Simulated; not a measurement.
**What uniaxial strain ε_zz = −2.25 % does to ZnSiP2**

Take ZnSiP2 in the chalcopyrite structure (space group I-42d, No. 122; a = 5.3064 Å, c = 10.3798 Å) as the base. Axes: x, y, z lie along a, b, c of the conventional cell.

Perturbation: uniaxial strain ε_zz = −2.25 %, all other strain components held at zero, atoms relaxed at fixed cell.

Calculations: DFT with LDA, PAW potentials and a 420 eV plane-wave cutoff, no spin-orbit coupling. Γ-centred 9×9×9 mesh, Fermi–Dirac width 0.05 eV.

```csv
quantity,base,changed,shift
volume per atom,18.27 Å³,17.86 Å³,-0.41 Å³
space group,I-42d (No. 122),I-42d (No. 122),–
shortest interatomic distance,224.2 pm,222.6 pm,-1.6 pm
energy relative to the base (free energy F),0 meV/atom,+4.4 meV/atom,+4.4 meV/atom
"pressure (mean of the normal stresses, compression positive)",0.0 kbar,23.3 kbar,+23.36 kbar
band gap,1.11 eV,0.89 eV,-0.22 eV
gap character,direct at Γ,direct at Γ,–
width of the top valence band,1.35 eV,1.48 eV,+0.123 eV
electron mass,"1.5 mₑ along c, 0.24 mₑ across (at Γ)","1.6 mₑ along z, 0.25 mₑ across (at Γ)",–
hole mass,"0.17 mₑ along c, 0.36 mₑ across (at Γ)","0.18 mₑ along z, 0.34 mₑ across (at Γ)",–
"valence-band top at Γ (three highest levels, from the VBM)","0.00, -0.11, -0.11 eV","0.00, -0.22, -0.22 eV",–
"stress (xx, yy, zz, yz, xz, xy; compression positive)",–,"(1.77, 1.77, 3.47, 0.00, 0.00, 0.00) GPa",–
```

Final structure:

```
CELL_PARAMETERS angstrom
     -2.65320     2.65320     5.07312
      2.65320    -2.65320     5.07312
      2.65320     2.65320    -5.07312
ATOMIC_POSITIONS crystal
  Zn 0.00000 0.00000 0.00000
  Zn 0.75000 0.25000 0.50000
  Si 0.50000 0.50000 0.00000
  Si 0.25000 0.75000 0.50000
  P  0.87500 0.86229 0.48729
  P  0.13771 0.62500 0.01271
  P  0.37500 0.38771 0.51271
  P  0.61229 0.12500 0.98729
```

Masses are band curvatures over ±0.01 Å⁻¹ around the edge. No phonon test of stability was made.
